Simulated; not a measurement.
Start of a relaxation of SrVO3/KTaO3 cubic perovskite (001) superlattice K4Sr4Ta3V5O24 on KTaO3, with like interfaces (untilted and non-polar, as the cell's symmetry holds it, where a distortion can lie lower):

```xyz
40
Lattice="4.0246 0.0000 0.0000 0.0000 4.0246 0.0000 0.0000 0.0000 30.9744" Properties=species:S:1:pos:R:3 pbc="T T T"
Sr     0.0000     0.0000     1.8765
O      2.0123     2.0123     1.8765
V      2.0123     2.0123     3.7530
O      2.0123     0.0000     3.7530
O      0.0000     2.0123     3.7530
Sr     0.0000     0.0000     5.6294
O      2.0123     2.0123     5.6294
V      2.0123     2.0123     7.5059
O      2.0123     0.0000     7.5059
O      0.0000     2.0123     7.5059
Sr     0.0000     0.0000     9.3824
O      2.0123     2.0123     9.3824
V      2.0123     2.0123    11.2589
O      2.0123     0.0000    11.2589
O      0.0000     2.0123    11.2589
Sr     0.0000     0.0000    13.1354
O      2.0123     2.0123    13.1354
V      2.0123     2.0123    15.0118
O      2.0123     0.0000    15.0118
O      0.0000     2.0123    15.0118
K      0.0000     0.0000    16.9562
O      2.0123     2.0123    16.9562
Ta     2.0123     2.0123    18.9685
O      2.0123     0.0000    18.9685
O      0.0000     2.0123    18.9685
K      0.0000     0.0000    20.9808
O      2.0123     2.0123    20.9808
Ta     2.0123     2.0123    22.9931
O      2.0123     0.0000    22.9931
O      0.0000     2.0123    22.9931
K      0.0000     0.0000    25.0054
O      2.0123     2.0123    25.0054
Ta     2.0123     2.0123    27.0177
O      2.0123     0.0000    27.0177
O      0.0000     2.0123    27.0177
K      0.0000     0.0000    29.0300
O      2.0123     2.0123    29.0300
V      2.0123     2.0123     0.0000
O      2.0123     0.0000     0.0000
O      0.0000     2.0123     0.0000
```

Method: PBE (plane waves to 420 eV, PAW). Scalar-relativistic, without spin–orbit coupling; the runs are not spin-polarised. Its k-point mesh 9×9×2, Fermi–Dirac width 0.05 eV.

Held fixed: cell quantities a, b, angles; free forces relaxed under 0.02 eV/Å.

Question: What does it relax into, and how much energy is released?

Answer: The energy falls by 0.293 eV, and the end has space group P4/mmm, which the start had and the run cannot lower.

```xyz
40
Lattice="4.0246 0.0000 0.0000 0.0000 4.0246 0.0000 0.0000 0.0000 30.8328" Properties=species:S:1:pos:R:3 pbc="T T T"
Sr     0.0000     0.0000     1.7670
O      2.0123     2.0123     1.8695
V      2.0123     2.0123     3.7031
O      2.0123     0.0000     3.7356
O      0.0000     2.0123     3.7356
Sr     0.0000     0.0000     5.5786
O      2.0123     2.0123     5.6087
V      2.0123     2.0123     7.4716
O      2.0123     0.0000     7.4716
O      0.0000     2.0123     7.4716
Sr     0.0000     0.0000     9.3646
O      2.0123     2.0123     9.3346
V      2.0123     2.0123    11.2401
O      2.0123     0.0000    11.2076
O      0.0000     2.0123    11.2076
Sr     0.0000     0.0000    13.1762
O      2.0123     2.0123    13.0738
V      2.0123     2.0123    14.9929
O      2.0123     0.0000    14.8924
O      0.0000     2.0123    14.8924
K      0.0000     0.0000    16.8433
O      2.0123     2.0123    16.8488
Ta     2.0123     2.0123    18.8662
O      2.0123     0.0000    18.8606
O      0.0000     2.0123    18.8606
K      0.0000     0.0000    20.8757
O      2.0123     2.0123    20.8757
Ta     2.0123     2.0123    22.8880
O      2.0123     0.0000    22.8880
O      0.0000     2.0123    22.8880
K      0.0000     0.0000    24.9004
O      2.0123     2.0123    24.9004
Ta     2.0123     2.0123    26.9099
O      2.0123     0.0000    26.9155
O      0.0000     2.0123    26.9155
K      0.0000     0.0000    28.9328
O      2.0123     2.0123    28.9273
V      2.0123     2.0123    -0.0497
O      2.0123     0.0000     0.0508
O      0.0000     2.0123     0.0508
```
